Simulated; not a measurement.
Data:

```yaml
crystal:
  lattice:
    - [4.59592, 0.00000, 0.00000]
    - [-2.29796, 3.98019, 0.00000]
    - [0.00000, 0.00000, 7.33721]
  atoms:
    - { symbol: Sb, position: [0.33333, 0.66667, 0.22647] }
    - { symbol: Sb, position: [0.66667, 0.33333, 0.77353] }
    - { symbol: Mg, position: [0.00000, 0.00000, 0.00000] }
    - { symbol: Mg, position: [0.33333, 0.66667, 0.63170] }
    - { symbol: Mg, position: [0.66667, 0.33333, 0.36830] }
```

No spin polarisation.

Calculations: Kohn–Sham DFT with the PBE functional, run with PAW and 420 eV plane waves, no spin-orbit coupling, earlier PAW set. k-mesh 12×12×7 (Γ-centred); smearing 0.05 eV (Fermi–Dirac).

Question: What is the computed pressure (mean of the normal stresses, compression positive)?

Answer: -0.34 GPa.

Question: Estimate the electron mass.

Answer: 0.11 mₑ along x, 0.58 mₑ along y, 0.28 mₑ along z (off the special points).

Question: What is the computed smallest direct gap?

Answer: 1.02 eV.

Spin-orbit coupling, missing from the scalar runs, can matter with Sb. The cells carry an imposed strain or load. Effective masses come from finite differences of ±0.01 Å⁻¹. Whether these cells are dynamically stable was not tested. The cell was made from Mg3Sb2 (space group P-3m1, No. 164) by this change: uniaxial strain ε_zz = +0.90 %. The zero or small gap of Mg3Sb2 can change with the level of theory.
